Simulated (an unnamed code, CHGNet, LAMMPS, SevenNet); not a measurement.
## Cohesive energy of rock-salt FeO: levels of theory against measurement

Reference value: 4.85 eV/atom (measured, temperature not stated, not stated; as tabulated in Wagner (2007), arXiv:0706.3380).

```csv
level (code),value (eV/atom),cell (Å³/atom),difference (eV/atom)
ReaxFF Fe_O_C_H (LAMMPS),4.87,8.15,+0.02
CHGNet 0.3.0 (CHGNet),4.94,10.60,+0.09
CHGNet-r²SCAN (CHGNet),4.28,9.73,-0.57
SevenNet-l3i5 (SevenNet),3.94,10.23,-0.91
r²SCAN (unnamed code),4.95,9.82,+0.10
```

The measured value isn't corrected to a static lattice, so vibrations enter the comparison. Spin-polarised runs: r²SCAN (opposed moments). CHGNet 0.3.0, CHGNet-r²SCAN, SevenNet-l3i5: free atoms can lie outside what these potentials were trained on. CHGNet 0.3.0: the energies of CHGNet 0.3.0 hold corrections fitted to measured formation enthalpies. Each level is taken at its own relaxed cell. The unnamed code's density-functional and Hartree–Fock values are scalar-relativistic unless marked +SOC, with PAW data made under PBE.

Empirical potentials (ReaxFF Fe_O_C_H) are fitted to chosen data, which need not cover the solid at hand: agreement can be built in, and what lay outside the fit can be far off. Machine-learned potentials (CHGNet 0.3.0, CHGNet-r²SCAN, SevenNet-l3i5) are trained on DFT data, which may include these solids.

Differences are worked out from the printed values.

The unnamed code is an electronic-structure program.
